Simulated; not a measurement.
Surface: Si(111) 1x1 surface, 6 top atoms, 3 bilayers, bottom bilayer H-capped and fixed, every top atom capped by F; cell 11.5 x 6.6 Å; about 7 Å thick over the host's atoms, 18 atoms held. Computed with PBE-D3(BJ) (plane waves to 420 eV, PAW). k mesh 1 x 2 x 1. Some slab states were started with spin and the others were run without it. Results hold for this slab, coverage and mesh. All energies are electronic energies at 0 K, without vibrations. Each state was relaxed from one prepared geometry.

One S a cell is brought to Si(111):F. Relaxed result near the molecule:

| atom | x (Å) | y (Å) | z (Å) |
|---|---|---|---|
| Si(16) | 4.222 | -0.279 | 10.021 |
| F(30) | 3.022 | 0.158 | 11.036 |
| F(31) | 5.744 | -3.704 | 11.161 |
| Si(32) | 7.264 | -0.277 | 10.022 |
| F(46) | 8.464 | 0.173 | 11.033 |
| S(d0) | 5.744 | -0.669 | 11.500 |

What is the adsorption energy against the free S and the slab before, and how much of it is dispersion?

-2.43 eV (negative: bound); the D3 term gives -0.35 eV of it, the free S being spin-polarised. Bonds to the surface: Si(16)-S(d0) 2.16 Å, Si(32)-S(d0) 2.16 Å. This is not simple adsorption on an intact surface: S bridges two top Si atoms, and each of them has lost one of its back bonds to the Si layer below, which leaves three-coordinate Si atoms there. The energy includes the cost of breaking these bonds, and it is that of this one structure, not necessarily of the most stable site for S.
